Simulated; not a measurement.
We consider spinel CdAl2O4, described by BLYP (plane waves, PAW).

Numerical settings: plane-wave cutoff 520 eV, 8×8×8 k mesh, Fermi–Dirac smearing 0.01 eV, scalar-relativistic PAW data made under PBE.

On both sides of the equilibrium volume: at 10.858 Å³/atom the pressure is 3.49 GPa and the direct gap at Γ 2.816 eV; at 11.302 Å³/atom they are -3.13 GPa and 2.597 eV. The fitted bulk modulus is 165 GPa.

**Question.** Work out the volume deformation potential of this gap and its pressure coefficient, in two ways.

**Answer.** a_V = dE_g/d ln V = (2.597 − 2.816)/ln(11.302/10.858) = -5.46 eV. Since dP = −B d ln V, dE_g/dP = −a_V/B = 33 meV/GPa. Straight from the pressures: (2.816 − 2.597)/(3.49 − (-3.13)) = 33 meV/GPa. At this level and over this range the gap at Γ widens under pressure.

Spin–orbit coupling is not included.

Note: the volume lies 6 % above that of the published cell.

The program is a first-principles code.
